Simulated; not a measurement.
# A computed series for hypothetical CsCl type InP: response to strain

The parent structure is InP in the CsCl type structure (space group Pm-3m, No. 221; a hypothetical phase, not in the database extracts checked; relaxed with 0.1 eV smearing).

```
CELL_PARAMETERS angstrom
      3.38801     0.00000     0.00000
      0.00000     3.38801     0.00000
      0.00000     0.00000     3.38801
ATOMIC_POSITIONS crystal
  In 0.00000 0.00000 0.00000
  P  0.50000 0.50000 0.50000
```

Cartesian axes are those of the cell as printed.

Strains are applied to the cell and any free atomic positions relax; under biaxial strain the out-of-plane vector relaxes too; under stress the whole cell relaxes.

Calculations: DFT with PBEsol, PAW potentials and a 420 eV plane-wave cutoff, spin-orbit coupling left out.

Notes on the quantities. energy relative to the base: free energy F; pressure: mean of the normal stresses, compression positive.

```tsv
case	space group	energy relative to the base	pressure	volume per atom
base	Pm-3m (No. 221)	0 meV/atom	0.0 GPa	19.44 Å³
biaxial strain +0.32 %, plane normal [001], relaxed out of plane	P4/mmm (No. 123)	0.0 meV/atom	-0.1 GPa	19.46 Å³
biaxial strain +1.63 %, plane normal [001], relaxed out of plane	P4/mmm (No. 123)	+0.4 meV/atom	0.0 GPa	19.47 Å³
isotropic strain −5.19 %	Pm-3m (No. 221)	+135 meV/atom	17.6 GPa	16.57 Å³
uniaxial strain ε_yy = +1.17 %	P4/mmm (No. 123)	+0.7 meV/atom	-0.8 GPa	19.67 Å³
uniaxial strain ε_yy = +3.41 %	P4/mmm (No. 123)	+5.5 meV/atom	-2.3 GPa	20.11 Å³
tensor shear ε_xy = +0.98 %	Cmmm (No. 65)	___	0.0 GPa	19.44 Å³
tensor shear ε_yz = +1.11 %	Cmmm (No. 65)	+0.4 meV/atom	0.0 GPa	19.44 Å³
tensor shear ε_xy = −0.69 %	Cmmm (No. 65)	+0.2 meV/atom	0.0 GPa	19.44 Å³
uniaxial stress, 0.5 GPa compression along z	P4/mmm (No. 123)	-1.9 meV/atom	–	19.51 Å³
```

Q: Complete the table.

A: 
- tensor shear ε_xy = +0.98 %, energy relative to the base: +0.3 meV/atom

Under the uniaxial stress of 0.5 GPa the cell goes over to a strongly tetragonal shape (3.561 Å across, 3.076 Å along z) that lies lower in energy than the cubic base, so that row is not a small elastic response. The small strains in the table leave the energy of the cubic base unchanged within rounding or raise it, so it resists small distortions, yet it is not the lowest-energy shape of this cell. Stability under load was not tested beyond the relaxation. All final runs are without spin polarisation.
